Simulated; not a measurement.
The parent structure is TaN (space group P-6m2, No. 187; a = 2.9238 Å, c = 2.8706 Å).

The other end (x = 1) is TaBi (space group P-6m2, No. 187; a hypothetical phase, not in the database extracts checked): 22.13 Å³/atom, gap zero; this end may not be an ambient phase.

The values are results of PBEsol (PAW; 420 eV plane waves; no spin-orbit coupling), earlier PAW set, not measurements.

Before the change:

```
Quantity                        Result
-----------------------------  -------
Shortest interatomic distance  2.216 Å
```

It is then changed as follows: a fraction x = 0.667 of the N sites is given to Bi, ordered in a cell of 6 atoms (starting symmetry P-6m2) and fully relaxed.

Tabulated Pauling electronegativity and covalent radius: N 3.04, 0.71 Å; Bi 2.02, 1.48 Å.

Starting cell:

```
CELL_PARAMETERS angstrom
     -1.75222    -3.03493     0.00000
     -1.75222     3.03493     0.00000
      0.00000     0.00000   -10.32179
ATOMIC_POSITIONS crystal
  Ta 0.00000 0.00000 0.83333
  Ta 0.00000 0.00000 0.50000
  Ta 0.00000 0.00000 0.16667
  N  0.33333 0.66667 0.00000
  Bi 0.33333 0.66667 0.66667
  Bi 0.33333 0.66667 0.33333
```

### Question
What does the calculation give for the shortest interatomic distance and mixing energy after the change?

### Answer
The shortest interatomic distance grows by 0.065 Å (2.216 Å → 2.281 Å); the mixing energy is +0.31 eV/atom (to 0.01 eV only: unlike meshes or grids) (against an end that may be hypothetical).

These are small ordered cells, not random alloys; other orderings at the same x differ. Spin-orbit coupling, missing from the scalar runs, can matter with Bi and Ta. Stability against distortions was not tested. All final runs are without spin polarisation. Under x(Bi) = 0.667, 6 atoms, P-6m2 the cell changed shape strongly on relaxing (a from 3.504 to 3.223 Å, c from 10.322 to 11.801 Å), but kept its symmetry and layer order. This is not the structure that TaN has at room temperature and ambient pressure. The zero or small gap of TaN can change with the level of theory.
